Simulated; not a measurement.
Start from TaSi₂ (space group P6_222, No. 180; a = 4.8030 Å, c = 6.6034 Å). Axes: x lies along a and z along c of the hexagonal cell.

Structures relaxed with PBE (PAW, no SOC).

Base:

Simulated powder pattern, Cu Kα1, λ = 1.54056 Å (kinematic, ideal powder, no thermal factors, no anomalous dispersion; the 8 strongest lines at most, above 2 %, up to 2θ = 90°):

```json
[
 {"2θ (°)": "25.28", "I/Imax (%)": "100", "hkl": "(101)"},
 {"2θ (°)": "34.66", "I/Imax (%)": "46", "hkl": "(102)"},
 {"2θ (°)": "39.91", "I/Imax (%)": "75", "hkl": "(111)"},
 {"2θ (°)": "40.97", "I/Imax (%)": "26", "hkl": "(003)"},
 {"2θ (°)": "43.48", "I/Imax (%)": "28", "hkl": "(200)"},
 {"2θ (°)": "46.73", "I/Imax (%)": "48", "hkl": "(112)"},
 {"2θ (°)": "60.48", "I/Imax (%)": "19", "hkl": "(211)"},
 {"2θ (°)": "61.27", "I/Imax (%)": "21", "hkl": "(203)"}
]
```

After one change:

Simulated powder pattern, Cu Kα1, λ = 1.54056 Å (kinematic, ideal powder, no thermal factors, no anomalous dispersion; the 8 strongest lines at most, above 2 %, up to 2θ = 90°):

| 2θ (°) | I/Imax (%) |
|---|---|
| 25.05 | 100 |
| 34.57 | 46 |
| 39.38 | 76 |
| 41.22 | 25 |
| 42.78 | 29 |
| 46.34 | 48 |
| 59.54 | 19 |
| 60.91 | 21 |

Question: What was done to the base?
(A) uniaxial stress, 2 GPa compression along x
(B) isotropic strain +2.90 %
(C) biaxial strain +1.56 %, plane normal [001], relaxed out of plane
(D) biaxial strain −0.38 %, plane normal [001], relaxed out of plane

Answer: C, biaxial strain +1.56 %, plane normal [001], relaxed out of plane. Its volume per atom is 15.03 Å³ against 14.66 Å³, and its space group is P6_222 (No. 180).

Beyond what the load breaks, stability against distortions was not tested. All final runs are without spin polarisation. An odd electron count without spin: TaSi2.
